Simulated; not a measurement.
# Energy of TiGe (space group No. 194) less that of TiGe (space group No. 225), by level of theory

Both crystals are hypothetical: TiGe set in the TiAs structure (No. 194) and in the rocksalt structure (No. 225). No measured value is used here.

| level (code) | value (meV/atom) |
|---|---|
| PBE | ? |
| PBEsol | 16 |
| PBE-D3(BJ) | 16 |

Problem. Complete the blanks.

Solution. 
- PBE, value (meV/atom): 12

Each level is taken at its own relaxed cell. The program's density-functional and Hartree–Fock values are scalar-relativistic unless marked +SOC, with PAW data made under PBE.
